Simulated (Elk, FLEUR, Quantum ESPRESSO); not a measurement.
One structure in several programs: PrS (Fm-3m, 2 atoms in the cell)

Self-consistent single point.

```
CELL_PARAMETERS angstrom
      0.00000     2.90359     2.90359
      2.90359     0.00000     2.90359
      2.90359     2.90359     0.00000
ATOMIC_POSITIONS crystal
  Pr 0.00000 0.00000 0.00000
  S  0.50000 0.50000 0.50000
```
Moments meant for the start (each program seeds them in its own way; μB, in the order of the atoms Pr S): 2.0 0.0.

All programs got the same cell, k-point mesh and kind of occupations, and the same starting moments (in FLEUR's words: jspins = 2; fermiSmearingEnergy = 0.00499791 Htr; mesh (inpgen div1-3) = 13 13 13); potentials, basis and cutoffs are each program's usual ones.

```json
[
 {"code": "FLEUR", "model": "PBEsol, all-electron FLAPW (FLEUR), scalar-relativistic valence", "size of the net moment (μB/atom)": "1.24", "cutoff": "Kmax 4 1/bohr"},
 {"code": "Elk", "model": "PBEsol, all-electron FP-LAPW, Elk's shipped species files, APW+lo basis with extra local orbitals", "size of the net moment (μB/atom)": "1.24", "cutoff": "rgkmax 7.5"},
 {"code": "Quantum ESPRESSO", "model": "PBEsol, SSSP 1.1.2 efficiency (PBE) pseudopotentials", "size of the net moment (μB/atom)": "1.23", "cutoff": "50 Ry"}
]
```

The spread over the programs that give each value: size of the net moment within 0.01 μB/atom.

The starting cell comes from a database of computed structures (which also holds hypothetical and non-ambient phases and stackings), without a prior relaxation at this level. On FLEUR's run: Spin-orbit coupling is off. With one magnetic atom in the cell only a parallel order is possible. With U or open f shells several self-consistent states can exist. The f electrons are in the valence without U or exact exchange, which can misplace them near the Fermi level. Spin-orbit terms, which matter for f shells, are left out. Values depend on the basis (sphere radii, cutoffs, local orbitals), which need not be converged.

Q: Why do the programs differ, and what cannot be compared?

A: Differences of this kind can come from the potentials, where these differ, and from what each basis and cutoff leave unconverged. The zero of total energies and Fermi levels follows the potentials and each program's conventions, so they are not compared here. FLEUR and Elk treat all electrons, but the usual bases taken here (sphere radii, linearisation, local orbitals, empty states) were not tested for convergence, so the values are no reference for the others. Site moments depend on each program's spheres or projections; the total moment of the cell does not.

Left out of this page: unnamed code (with a known weakness of the program).
